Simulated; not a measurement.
**MoTe2: stress against strain**

MoTe2 (2H layered, P6_3/mmc, 22.688 Å³/atom at rest, c along z) under a strain ε along c (axis z), the other axes held. PBEsol-D3(BJ) in a plane-wave DFT program (PAW, default set), 420 eV, 11×11×3 Γ-centred mesh, Fermi-Dirac smearing 0.05 eV; ions are relaxed within the symmetry of each cell. Stress is positive for a compressed cell.

Here s stands for strain and y for stress zz.

```csv
strain (%),stress zz (GPa)
-1.20,1.36
-0.60,0.63
0.00,0.01
0.60,-0.60
1.20,-1.15
3.00,?
```

The 5 complete rows are fitted with a straight line, y against s. Means: s 0, y 0.050. About the means, the sum of products is -3.7500 and the sum of squares of s is 3.6000; the slope is their ratio. Least squares gives y = 0.050 - 1.0417·s. Residuals (row less fit): 0.060, -0.045, -0.040, -0.025, 0.050; standard error 0.059 (degrees of freedom: 3). The slope gives the elastic constant C33 = 104 ± 3 GPa.

### Question
What does the fit predict for y at s = 3.00, and how far is the calculated value from it?

### Answer
y = 0.050 - 1.0417 × 3.0 = -3.075 GPa. The calculation gives -2.42 GPa, 0.655 GPa above the prediction (17.3 % of the range of y in the table once this value is filled in). The row lies outside the fitted rows, so this is an extrapolation. From the scatter of the fitted rows alone, a prediction at this place has a standard error of 0.113 GPa, so the miss is 5.8 times that.

One order more, fitted to all 11 runs of the series, follows each within 0.02, so the miss is the next term of a smooth law. Rows are the converged runs of the series near zero and its far end; series whose fitted rows scatter by over a few per cent of the range, as at a crossing or softening among them, aren't shown in this form. Most that stay on the fit to the last digits aren't either.
